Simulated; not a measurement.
A structure of Sc-slab on MoS2 (a run towards one local minimum of the spacing) (MoS2 trigonal-prismatic (1H); facing Sc atop S, held by symmetry; layers strained to one cell) off equilibrium:

```xyz
7
Lattice="3.1540 0.0000 0.0000 -1.5770 2.7314 0.0000 0.0000 0.0000 31.6700" Properties=species:S:1:pos:R:3 pbc="T T T"
S      1.5770     0.9105     9.0000
Mo     0.0000     1.8209    10.5600
S      1.5770     0.9105    12.1200
Sc     1.5770     0.9105    15.0200
Sc     0.0000     0.0000    17.5700
Sc     1.5770     0.9105    20.1200
Sc     0.0000     0.0000    22.6700
```

Method: PBE+D3(BJ) (plane waves to 420 eV, PAW). No spin–orbit coupling; the runs are not spin-polarised. Its k-point mesh 15×15×1, Fermi–Dirac width 0.05 eV. A dipole correction is on.

Task: What forces act on the atoms (eV/Å, in the order given)?

Result: 
```tsv
atom	Fx	Fy	Fz
S1	0.000	0.000	-0.178
Mo2	0.000	0.000	-0.270
S3	0.000	0.000	0.987
Sc4	0.000	0.000	-0.558
Sc5	0.000	0.000	-0.146
Sc6	0.000	0.000	0.093
Sc7	0.000	0.000	0.071
```
